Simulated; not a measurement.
Model: C(111) 1x1 surface, 12 top atoms, 3 bilayers, bottom bilayer H-capped and fixed, every top atom capped by H; cell 7.5 x 8.7 Å; about 5 Å thick over the host's atoms, 36 atoms held. Calculation: PBE-D3(BJ) (plane waves to 420 eV, PAW). k mesh 2 x 1 x 1. The slab states were run without spin polarisation. Results hold for this slab, coverage and mesh. Energies are static: no zero-point or thermal part. Each state was relaxed from one prepared geometry.

End state of this step: the surface fragment of SiH4 exchanges a second ligand with a neighbouring C-H group. Atoms near the product:

```
atom     x (Å)   y (Å)   z (Å)
------  ------  ------  ------
C(0)     0.000  -0.001   6.731
C(1)     1.284   2.221   6.753
C(2)     1.263   0.743   6.281
H(14)   -0.027  -0.016   7.837
H(15)    0.795   0.608   9.986
H(31)    1.255  -2.188   7.827
C(32)    2.523  -0.001   6.726
H(46)    2.557  -0.007   7.832
H(79)   -1.262   2.183   7.816
Si(a0)   1.871   3.278   8.340
H(a1)    1.179   0.355  10.581
H(a2)    2.885   2.701   9.273
H(a4)    0.889   3.841   9.328
```

### Question
What energy does it take to move H2 into the gas, one a cell, with the surface relaxed behind it, and what are its closest contacts before it leaves?

### Answer
0.06 eV. Its closest contacts to the rest of the cell: H(15)...H(14) 2.38 Å, H(15)...H(46) 2.85 Å, H(a1)...H(14) 3.02 Å.
